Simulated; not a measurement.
```
PbTe
1.0
    0.00000     3.32606     3.32606
    3.32606     0.00000     3.32606
    3.32606     3.32606     0.00000
Te Pb
1 1
Direct
  0.00000   0.00000   0.00000
  0.50000   0.50000   0.50000
```

Calculation: r2SCAN with spin-orbit coupling, rigid bands (plane waves, PAW). Condition of this run: hydrostatic pressure -2 GPa (the target of the relaxation). Cell: cell and atoms relaxed with r2SCAN, then loaded as said.

**Question.** What conductivity effective mass do holes have at 300 K and a density of 1e+18 per cm³?

**Answer.** 0.108 mₑ.

**Question.** And the band gap?

**Answer.** 0.26 eV at this level; semilocal functionals usually fall short of the measured gap.

Rigid bands, one relaxation time for all states, no polarons. With spin-orbit coupling this level can invert the band order at L, and then gap and masses differ in kind from the real crystal's.
